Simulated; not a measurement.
This concerns the energy change from cell B to cell A (Cu taken out, in a slab cell with nine atoms a plane). Reaction: cell B → cell A + Cu (fcc). The sign is products less reactants.

Cell A: a slab of Cu (fcc, Fm-3m) cut along (100), 44 atoms, square cell of 7.70 Å (59.3 Å²), symmetry P4mm within 0.02 Å, 7.1 Å thick under 16 Å of vacuum, in-plane vectors held at the crystal's; planes from bottom to top: Cu9 × 4 | Cu8; Cu missing from the crystal's sites; spin state with PBE: run without spin, k-point mesh 5×5×1.
```yaml
crystal:
  lattice:
    - [7.70007, 0.00000, 0.00000]
    - [0.00000, 7.70007, 0.00000]
    - [0.00000, 0.00000, 23.25970]
  atoms:
    - { symbol: Cu, position: [0.00003, 0.00003, 0.34597] }
    - { symbol: Cu, position: [0.33333, 0.00037, 0.34611] }
    - { symbol: Cu, position: [0.66663, 0.00003, 0.34597] }
    - { symbol: Cu, position: [0.00037, 0.33333, 0.34611] }
    - { symbol: Cu, position: [0.33333, 0.33333, 0.34592] }
    - { symbol: Cu, position: [0.66629, 0.33333, 0.34611] }
    - { symbol: Cu, position: [0.00003, 0.66663, 0.34597] }
    - { symbol: Cu, position: [0.33333, 0.66629, 0.34611] }
    - { symbol: Cu, position: [0.66663, 0.66663, 0.34597] }
    - { symbol: Cu, position: [0.16677, 0.16677, 0.42166] }
    - { symbol: Cu, position: [0.49990, 0.16677, 0.42166] }
    - { symbol: Cu, position: [0.83333, 0.16686, 0.42162] }
    - { symbol: Cu, position: [0.16677, 0.49990, 0.42166] }
    - { symbol: Cu, position: [0.49990, 0.49990, 0.42166] }
    - { symbol: Cu, position: [0.83333, 0.49981, 0.42162] }
    - { symbol: Cu, position: [0.16686, 0.83333, 0.42162] }
    - { symbol: Cu, position: [0.49981, 0.83333, 0.42162] }
    - { symbol: Cu, position: [0.83333, 0.83333, 0.42129] }
    - { symbol: Cu, position: [0.00033, 0.00033, 0.49991] }
    - { symbol: Cu, position: [0.33333, 0.00046, 0.50031] }
    - { symbol: Cu, position: [0.66634, 0.00033, 0.49991] }
    - { symbol: Cu, position: [0.00046, 0.33333, 0.50031] }
    - { symbol: Cu, position: [0.33333, 0.33333, 0.50072] }
    - { symbol: Cu, position: [0.66621, 0.33333, 0.50031] }
    - { symbol: Cu, position: [0.00033, 0.66634, 0.49991] }
    - { symbol: Cu, position: [0.33333, 0.66621, 0.50031] }
    - { symbol: Cu, position: [0.66634, 0.66634, 0.49991] }
    - { symbol: Cu, position: [0.16913, 0.16913, 0.57942] }
    - { symbol: Cu, position: [0.49754, 0.16913, 0.57942] }
    - { symbol: Cu, position: [0.83333, 0.16626, 0.57835] }
    - { symbol: Cu, position: [0.16913, 0.49754, 0.57942] }
    - { symbol: Cu, position: [0.49754, 0.49754, 0.57942] }
    - { symbol: Cu, position: [0.83333, 0.50041, 0.57835] }
    - { symbol: Cu, position: [0.16626, 0.83333, 0.57835] }
    - { symbol: Cu, position: [0.50041, 0.83333, 0.57835] }
    - { symbol: Cu, position: [0.83333, 0.83333, 0.57762] }
    - { symbol: Cu, position: [0.00004, 0.00004, 0.65322] }
    - { symbol: Cu, position: [0.33333, 0.99858, 0.65303] }
    - { symbol: Cu, position: [0.66662, 0.00004, 0.65322] }
    - { symbol: Cu, position: [0.99858, 0.33333, 0.65303] }
    - { symbol: Cu, position: [0.66809, 0.33333, 0.65303] }
    - { symbol: Cu, position: [0.00004, 0.66662, 0.65322] }
    - { symbol: Cu, position: [0.33333, 0.66809, 0.65303] }
    - { symbol: Cu, position: [0.66662, 0.66662, 0.65322] }
```

Cell B: a slab of Cu (fcc, Fm-3m) cut along (100), 45 atoms, square cell of 7.70 Å (59.3 Å²), symmetry P4/mmm within 0.02 Å, 7.2 Å thick under 16 Å of vacuum, in-plane vectors held at the crystal's; planes from bottom to top: Cu9 × 5; all atoms within 0.5 Å of the crystal's sites, so no reconstruction; spin state with PBE: run without spin, k-point mesh 5×5×1.
```
CELL_PARAMETERS angstrom
      7.70007     0.00000     0.00000
      0.00000     7.70007     0.00000
      0.00000     0.00000    23.25970
ATOMIC_POSITIONS crystal
  Cu 0.00000 0.00000 0.34570
  Cu 0.33333 0.00000 0.34570
  Cu 0.66667 0.00000 0.34570
  Cu 0.00000 0.33333 0.34570
  Cu 0.33333 0.33333 0.34570
  Cu 0.66667 0.33333 0.34570
  Cu 0.00000 0.66667 0.34570
  Cu 0.33333 0.66667 0.34570
  Cu 0.66667 0.66667 0.34570
  Cu 0.16667 0.16667 0.42142
  Cu 0.50000 0.16667 0.42142
  Cu 0.83333 0.16667 0.42142
  Cu 0.16667 0.50000 0.42142
  Cu 0.50000 0.50000 0.42142
  Cu 0.83333 0.50000 0.42142
  Cu 0.16667 0.83333 0.42142
  Cu 0.50000 0.83333 0.42142
  Cu 0.83333 0.83333 0.42142
  Cu 0.00000 0.00000 0.50000
  Cu 0.33333 0.00000 0.50000
  Cu 0.66667 0.00000 0.50000
  Cu 0.00000 0.33333 0.50000
  Cu 0.33333 0.33333 0.50000
  Cu 0.66667 0.33333 0.50000
  Cu 0.00000 0.66667 0.50000
  Cu 0.33333 0.66667 0.50000
  Cu 0.66667 0.66667 0.50000
  Cu 0.16667 0.16667 0.57858
  Cu 0.50000 0.16667 0.57858
  Cu 0.83333 0.16667 0.57858
  Cu 0.16667 0.50000 0.57858
  Cu 0.50000 0.50000 0.57858
  Cu 0.83333 0.50000 0.57858
  Cu 0.16667 0.83333 0.57858
  Cu 0.50000 0.83333 0.57858
  Cu 0.83333 0.83333 0.57858
  Cu 0.00000 0.00000 0.65430
  Cu 0.33333 0.00000 0.65430
  Cu 0.66667 0.00000 0.65430
  Cu 0.00000 0.33333 0.65430
  Cu 0.33333 0.33333 0.65430
  Cu 0.66667 0.33333 0.65430
  Cu 0.00000 0.66667 0.65430
  Cu 0.33333 0.66667 0.65430
  Cu 0.66667 0.66667 0.65430
```

Reference: Cu (fcc, Fm-3m), 9 atoms in the cell, the relaxed perfect crystal repeated, atoms not moved again; spin state with PBE: run without spin, k-point mesh 5×5×20 on the run's own vectors.

Computed with an electronic-structure code (plane waves, PAW), the program's default PAW set, cutoff 420 eV, 500 eV for r2SCAN. The structures are at rest with PBE, within the held lattices; other levels are single points on them. Neutral cells; Fermi-Dirac smearing of at most 0.10 eV in the solids, energies taken to zero width. The lattices are those relaxed with PBE, so at other levels the solids can be strained, which adds to the spread. Larger cells are relaxed from a start prepared with the learned potential CHGNet, on a coarser mesh till forces fall under 0.03 eV/Å, which some starts already meet. A dispersion term (D3(BJ), or D4 for r2SCAN) was computed beside these levels and is taken off wherever the name lacks it. The PAW files were made for PBE and serve at the other functionals too. Space groups of crystals are read within 0.01 Å. Static lattices, no vibrational contributions. Cells are local rest points, mostly with their start's symmetry. Values are for these cell sizes. Cell A has symmetry P4mm within 0.02 Å and got no random move, so less symmetric positions, which may lie lower, weren't tried.

Task: Predict the value from r2SCAN.

Result: 0.57 eV, for cell B → cell A + Cu (fcc).

Task: How does the value move with the functional?

Result: 
```json
[
 {"Method": "PBE", "value (eV)": "0.54", "less r2SCAN": "-0.03"}
]
```

The levels shown span only 0.03 eV, too little to tell them apart.

The program is a quantum-chemistry and plane-wave code.
